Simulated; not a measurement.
Start from AlN in the zinc blende structure (space group F-43m, No. 216; a = 4.378 Å). Axes: x, y, z lie along the cube axes.

Method: PBEsol, no spin-orbit coupling.

For the base:

Pressure: -0.01 GPa
Smallest direct gap: 4.06 eV
Electron mass: 0.52 mₑ along k, 0.32 mₑ across (at X)

Perturbation: uniaxial strain ε_zz = −0.50 %, all other strain components held at zero; the atoms relax in the strained cell.

Question: What happens to the hole mass?

Answer: The hole mass comes out as 0.31 mₑ along z, 1.4 mₑ across (at Γ).

Question: Estimate the effect on the pressure.

Answer: The pressure (mean of the normal stresses, compression positive) increases by 1.01 GPa, from -0.01 GPa to 1.00 GPa.

Question: Estimate the effect on the smallest direct gap.

Answer: The smallest direct gap grows by 0.03 eV to 4.09 eV.

Question: What happens to the electron mass?

Answer: The electron mass goes from 0.52 mₑ along k, 0.32 mₑ across (at X) to 0.51 mₑ along k, 0.32 mₑ across (at X).

Masses are band curvatures over ±0.01 Å⁻¹ around the edge. Along k means along the line from Γ to the band edge. No phonon test of stability was made. This is not the structure that AlN has at room temperature and ambient pressure.
